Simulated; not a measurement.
# HfO2: holes 2.0×10^22 cm⁻³

Base system: HfO2 in the fluorite structure (space group Fm-3m, No. 225; a = 5.0585 Å).

Perturbation: hole doping at 2.0×10^22 cm⁻³ (0.647 per cell), with a uniform compensating background at fixed cell and a 300 K Fermi–Dirac width.

Calculations: DFT with r2SCAN, PAW potentials and a 500 eV plane-wave cutoff, no spin polarisation (a magnetic state of the holes was not tried) and no spin-orbit coupling. k-mesh 20×20×20 (Γ-centred); smearing 0.0259 eV (Fermi–Dirac).

The gap between the host's bands rises by 0.73 eV to 5.03 eV and the gap character is still direct at X. The Fermi level relative to the doped band's edge (positive inside the band; to 0.05 eV) amounts to +0.70 eV.

Final structure:

```
CELL_PARAMETERS angstrom
      0.00000     2.52923     2.52923
      2.52923     0.00000     2.52923
      2.52923     2.52923     0.00000
ATOMIC_POSITIONS crystal
  Hf 0.00000 0.00000 0.00000
  O  0.25000 0.25000 0.25000
  O  0.75000 0.75000 0.75000
```
Cell charge +0.64718.

Charged cell with a jellium background: band edges are those of the host's band count, energies are not comparable with the neutral cell, and many-body gap narrowing is missing. With Hf present, leaving out spin-orbit coupling can change the band edges. Whether these cells are dynamically stable was not tested. This is not the structure that HfO2 has at room temperature and ambient pressure.
